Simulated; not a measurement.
A constructed model of the (110) surface of bcc V, a pseudomorphic layer of Re in the host's stacking (bottom of the slab: a bare face, its two planes held)

Method: PBE (plane waves to 420 eV, PAW).

Set-up: 7 atoms, 13.4 Å thick at the start; mesh 15x15x1; 0.1 eV smearing; dipole correction on; 2 atoms held, the rest relaxed; held to the start's symmetry, so lower structures may exist; no spin, no spin-orbit, no U. It is one candidate, not shown to be the stable structure of the face.

- work function of the top face = 4.77 eV
- energy released by relaxation = 1.00 eV (from a start with the Re layer set too far out, which sank by 0.72 Å; it measures that starting guess, not a property of the face)
- cost = very roughly 8 core-minutes
